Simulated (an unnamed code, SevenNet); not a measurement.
PtGe2 (Pnnm, No. 58; start mp-1543): properties by level of theory

```csv
level (code),equilibrium volume per atom (Å³/atom),enthalpy of formation (eV/atom)
SevenNet-l3i5 (SevenNet),?,-0.351
PBEsol (unnamed code),17.43,?
PBE-D4 (unnamed code),?,-0.356
```

### Question
Some entries are withheld; supply them.

### Answer

- SevenNet-l3i5 (SevenNet), equilibrium volume per atom (Å³/atom): 18.25
- PBEsol (unnamed code), enthalpy of formation (eV/atom): -0.382
- PBE-D4 (unnamed code), equilibrium volume per atom (Å³/atom): 17.61

Caveats: the relaxation could not lower the start's symmetry, so the cell can be a saddle point above a distorted one (SevenNet-l3i5, PBEsol, PBE-D4). The unnamed code's density-functional and Hartree–Fock values are scalar-relativistic unless marked +SOC, with PAW data made under PBE.

Static lattice: no zero-point or thermal effects.

A start named mp-… is a Materials Project structure, which can be a computed phase never made.
